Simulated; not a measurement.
Surface: Cu(111), 3x3 cell, 3 layers, lowest layer fixed; cell 7.6 x 7.6 Å at 60°; about 4 Å thick over the host's atoms, 9 atoms held. Level of theory: PBE-D3(BJ) (plane waves to 420 eV, PAW). k mesh 4 x 4 x 1. The slab states were run without spin polarisation. No Hubbard U. Results hold for this slab, coverage and mesh. No zero-point or entropy terms are included.

End point of the saddle search for this step (that it has no second negative curvature is not shown): SiH3 dissociates at its Si-H bond, H on Cu and Si on Cu (ending with Cu(15)-H(a1), Cu(18)-Si(a0), Cu(21)-H(a1), Cu(24)-H(a1)). Atoms near the reaction:

```csv
atom,x (Å),y (Å),z (Å)
Cu(0),-0.019,0.003,5.200
Cu(3),5.038,-4.356,5.127
Cu(4),-0.001,-2.909,3.056
Cu(6),6.251,-2.154,5.103
Cu(7),1.259,-0.730,3.073
Cu(9),-1.254,-6.528,5.132
Cu(10),1.266,-5.081,3.091
Cu(12),0.001,-4.356,5.184
Cu(13),2.520,-2.912,3.055
Cu(15),1.301,-2.207,5.117
Cu(16),3.783,-0.720,3.073
Cu(18),1.248,-6.530,5.153
Cu(19),-0.002,1.442,3.099
Cu(21),2.525,-4.369,5.196
Cu(22),5.044,-2.908,3.058
Cu(24),3.793,-2.170,5.104
Cu(25),2.522,-7.263,3.052
Si(a0),0.178,-1.486,7.000
H(a1),1.181,-3.297,6.332
H(a2),-0.847,-2.332,7.708
H(a3),1.064,-0.999,8.109
```

Task: Which atoms move along the unstable mode, and how sharp is the barrier?

Result: 
```
atom        x      y  z (unit mode)
------  -----  -----  -------------
H(a1)    0.37  -0.69          -0.48
Si(a0)  -0.13   0.29           0.00
Cu(21)  -0.05   0.05           0.10
Cu(15)  -0.04   0.05           0.09
```
The curvature along the mode is -1.9 eV/Å^2 (its overall sign is arbitrary for the vector); the point lies 0.34 eV over the start.
